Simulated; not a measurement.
Base system: InN in the wurtzite structure (space group P6_3mc, No. 186; a = 3.5475 Å, c = 5.7226 Å).

The other end (x = 1) is GaN in the wurtzite structure (space group P6_3mc, No. 186): 11.37 Å³/atom, gap 2.35 eV.

Computed with r2SCAN, no spin-orbit coupling.

For the base:

```
Item               Result
---------------  --------
Volume per atom  15.59 Å³
```

Modification: a fraction x = 0.167 of the In sites is given to Ga, ordered in a cell of 12 atoms (starting symmetry Cm) and fully relaxed.

Starting cell:

```
CELL_PARAMETERS angstrom
     -3.49332     0.00000     0.00000
      1.74666    -3.02531    -5.63516
      0.00000    -6.05061     5.63516
ATOMIC_POSITIONS crystal
  In 0.44369 0.88738 0.88964
  Ga 0.77702 0.55405 0.55631
  In 0.11036 0.22072 0.22298
  In 0.72147 0.44294 0.94520
  In 0.05480 0.10960 0.61186
  In 0.38814 0.77627 0.27853
  N  0.23680 0.47360 0.09654
  N  0.57013 0.14026 0.76320
  N  0.90346 0.80693 0.42987
  N  0.84791 0.69582 0.81876
  N  0.18124 0.36248 0.48542
  N  0.51458 0.02915 0.15209
```

Problem. Predict the new mixing energy, mean first-shell distances and volume per atom.

Solution. The mixing energy amounts to +0.03 eV/atom (to 0.01 eV only: unlike meshes or grids); the mean first-shell distances is In–N 2.155 Å (shortest bond in InN 2.161 Å), Ga–N 2.003 Å (shortest bond in GaN 1.946 Å); the volume per atom decreases by 0.75 Å³ to 14.84 Å³.

Each cell is one ordered arrangement of few atoms, which overstates ordering effects compared with a random alloy. Stability against distortions was not tested. The zero or small gap of In5GaN6 and InN can change with the level of theory.
